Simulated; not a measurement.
A computed series for Na: alloy series

Take Na in the bcc (W type) structure (space group Im-3m, No. 229; a = 4.222 Å) as the base.

The other end (x = 1) is Li in the bcc (W type) structure (space group Im-3m, No. 229): 21.03 Å³/atom, gap zero.

Li replaces a fraction x of Na; each row is one hypothetical ordered arrangement (x, atoms in the cell, starting space group), relaxed from a volume on the straight line between the ends. The Fm-3m cell kept that starting volume, so its match to the line is no independent test of Vegard's rule.

Method: r2SCAN (PAW, spin-orbit coupling left out).

```json
[
 {"Li fraction x": "0", "volume per atom (Å³/atom)": "37.628"},
 {"Li fraction x": "0.25 (Fm-3m, 4 atoms)", "volume per atom (Å³/atom)": "33.478"},
 {"Li fraction x": "0.25 (R-3m, 4 atoms)", "volume per atom (Å³/atom)": "33.450"},
 {"Li fraction x": "0.333 (P-3m1, 3 atoms)", "volume per atom (Å³/atom)": "?"},
 {"Li fraction x": "0.5 (Pm-3m, 2 atoms)", "volume per atom (Å³/atom)": "29.447"},
 {"Li fraction x": "0.667 (P-3m1, 3 atoms)", "volume per atom (Å³/atom)": "26.531"},
 {"Li fraction x": "0.75 (P4/mmm, 4 atoms)", "volume per atom (Å³/atom)": "25.121"},
 {"Li fraction x": "1", "volume per atom (Å³/atom)": "21.026"}
]
```

### Question
Fit V(x) = (1 − x) V(0) + x V(1) − b x(1 − x) with the ends held (b = 0 is Vegard's rule) to the rows shown and predict the withheld row.

### Answer
Least squares on the printed values gives b = -0.04 Å³/atom (largest residual 0.109 Å³/atom), too small beside the scatter of the rows to tell from zero. This predicts 32.109 Å³/atom, against 32.100 Å³/atom from the straight line alone, and the run gives 32.032 Å³/atom, 0.077 lower than the fit.

These are small ordered cells, not random alloys; other orderings at the same x differ. No phonon test of stability was made.
